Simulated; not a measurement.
(ZnS)6/(CdS)6 wurtzite (0001) superlattice on CdS -2.0% (ZnS held in this type, which need not be the stable form), space group P3m1.

The geometry comes from a PBE relaxation.

```yaml
crystal:
  lattice:
    - [4.11237, 0.00000, 0.00000]
    - [-2.05618, 3.56141, 0.00000]
    - [0.00000, 0.00000, 39.05842]
  atoms:
    - { symbol: Zn, position: [0.33333, 0.66667, 0.99706] }
    - { symbol: S, position: [0.33333, 0.66667, 0.05758] }
    - { symbol: Zn, position: [0.66667, 0.33333, 0.07472] }
    - { symbol: S, position: [0.66667, 0.33333, 0.13528] }
    - { symbol: Zn, position: [0.33333, 0.66667, 0.15247] }
    - { symbol: S, position: [0.33333, 0.66667, 0.21303] }
    - { symbol: Zn, position: [0.66667, 0.33333, 0.23022] }
    - { symbol: S, position: [0.66667, 0.33333, 0.29078] }
    - { symbol: Zn, position: [0.33333, 0.66667, 0.30798] }
    - { symbol: S, position: [0.33333, 0.66667, 0.36852] }
    - { symbol: Zn, position: [0.66667, 0.33333, 0.38555] }
    - { symbol: S, position: [0.66667, 0.33333, 0.44594] }
    - { symbol: Cd, position: [0.33333, 0.66667, 0.46918] }
    - { symbol: S, position: [0.33333, 0.66667, 0.53473] }
    - { symbol: Cd, position: [0.66667, 0.33333, 0.55815] }
    - { symbol: S, position: [0.66667, 0.33333, 0.62365] }
    - { symbol: Cd, position: [0.33333, 0.66667, 0.64707] }
    - { symbol: S, position: [0.33333, 0.66667, 0.71258] }
    - { symbol: Cd, position: [0.66667, 0.33333, 0.73601] }
    - { symbol: S, position: [0.66667, 0.33333, 0.80153] }
    - { symbol: Cd, position: [0.33333, 0.66667, 0.82496] }
    - { symbol: S, position: [0.33333, 0.66667, 0.89048] }
    - { symbol: Cd, position: [0.66667, 0.33333, 0.91401] }
    - { symbol: S, position: [0.66667, 0.33333, 0.97977] }
```

Calculation: PBE with spin-orbit coupling (plane waves to 420 eV, PAW). PBE gaps are too small against experiment. Its k-point mesh 9×9×1, Fermi–Dirac width 0.01 eV.

List the levels next to the gap at Γ of this cell's own (folded) zone, from the top of the valence band (the table ends after a fixed count of bands, which can cut a degenerate set).


```tsv
band	E − E_v (eV)
v8	-0.116
v7	-0.116
v6	-0.081
v5	-0.081
v4	-0.030
v3	-0.030
v2	0.000
v1	0.000
c1	1.230
c2	1.230
c3	1.748
c4	1.748
c5	1.808
c6	1.808
c7	1.973
c8	1.973
```
